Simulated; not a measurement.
The parent structure is BaTe in the rock salt structure (space group Fm-3m, No. 225; a = 7.0644 Å). Axes: x, y, z lie along the cube axes.

All numbers come from PBE (plane waves to 420 eV, PAW, without spin-orbit coupling).

Base values:

Band gap: 1.66 eV
Shortest interatomic distance: 3.532 Å

Perturbation: uniaxial strain ε_zz = −3.00 %, all other strain components held at zero, atoms relaxed at fixed cell.

**Question.** Estimate the effect on the band gap, hole mass, shortest interatomic distance and stress.

**Answer.** The band gap shrinks by 0.12 eV to 1.54 eV; the hole mass amounts to 0.15 mₑ along z, 1.3 mₑ across (at Γ); the shortest interatomic distance shrinks by 0.106 Å (3.532 Å → 3.426 Å); the stress (xx, yy, zz, yz, xz, xy; compression positive) comes out as (0.30, 0.30, 2.46, 0.00, 0.00, 0.00) GPa.

Spin-orbit coupling, missing from the scalar runs, can matter with Te. Effective masses come from finite differences of ±0.01 Å⁻¹. No phonon test of stability was made.

The program is a quantum-chemistry and plane-wave code.
